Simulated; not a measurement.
## (ZnS)6/(MgS)6 wurtzite (0001) superlattice on ZnS (ZnS and MgS held in this type, which need not be the stable form)

A (0001) superlattice of 6 layers of ZnS and 6 of MgS (both in the wurtzite type), in-plane lattice that of ZnS; the cell holds Zn6S12Mg6 (ZnS and MgS held in this type, which need not be the stable form). Offsets are the edge of MgS less that of ZnS.

Methods: PBE (plane waves to 420 eV, PAW); HSE06 (plane waves to 420 eV, PAW). Geometries and values that name no level are of the first. No spin–orbit coupling; PBE gaps are too small against experiment. Its k-point mesh 9×9×1, Fermi–Dirac width 0.01 eV. HSE06 ran on meshes of its own (6×6×3); its edges and gaps are taken over the mesh and over extra points off it, mostly where PBE has its edges.

- period: 39.28 Å
- in-plane lattice vector: 3.845 Å
- strain of bulk MgS held on this lattice, in plane and along the normal: -5.16 %, then +4.58 %
- PBE gap of the superlattice over the mesh and listed points off it: 2.21 eV
- slope of the mean potential energy in ZnS: +1.7 MV/cm × e
- slope of the mean potential energy in MgS: -1.8 MV/cm × e
- valence offset, MgS less ZnS (PBE): -0.69 eV
- valence offset, MgS less ZnS (HSE06 edges on the PBE line-up): -0.70 eV

```yaml
crystal:
  lattice:
    - [3.84492, 0.00000, 0.00000]
    - [-1.92246, 3.32980, 0.00000]
    - [0.00000, 0.00000, 39.28191]
  atoms:
    - { symbol: Zn, position: [0.33333, 0.66667, 0.00170] }
    - { symbol: S, position: [0.33333, 0.66667, 0.06160] }
    - { symbol: Zn, position: [0.66667, 0.33333, 0.08191] }
    - { symbol: S, position: [0.66667, 0.33333, 0.14186] }
    - { symbol: Zn, position: [0.33333, 0.66667, 0.16219] }
    - { symbol: S, position: [0.33333, 0.66667, 0.22214] }
    - { symbol: Zn, position: [0.66667, 0.33333, 0.24247] }
    - { symbol: S, position: [0.66667, 0.33333, 0.30240] }
    - { symbol: Zn, position: [0.33333, 0.66667, 0.32274] }
    - { symbol: S, position: [0.33333, 0.66667, 0.38267] }
    - { symbol: Zn, position: [0.66667, 0.33333, 0.40301] }
    - { symbol: S, position: [0.66667, 0.33333, 0.46276] }
    - { symbol: Mg, position: [0.33333, 0.66667, 0.48624] }
    - { symbol: S, position: [0.33333, 0.66667, 0.54880] }
    - { symbol: Mg, position: [0.66667, 0.33333, 0.57266] }
    - { symbol: S, position: [0.66667, 0.33333, 0.63519] }
    - { symbol: Mg, position: [0.33333, 0.66667, 0.65905] }
    - { symbol: S, position: [0.33333, 0.66667, 0.72160] }
    - { symbol: Mg, position: [0.66667, 0.33333, 0.74546] }
    - { symbol: S, position: [0.66667, 0.33333, 0.80801] }
    - { symbol: Mg, position: [0.33333, 0.66667, 0.83187] }
    - { symbol: S, position: [0.33333, 0.66667, 0.89441] }
    - { symbol: Mg, position: [0.66667, 0.33333, 0.91826] }
    - { symbol: S, position: [0.66667, 0.33333, 0.98103] }
```
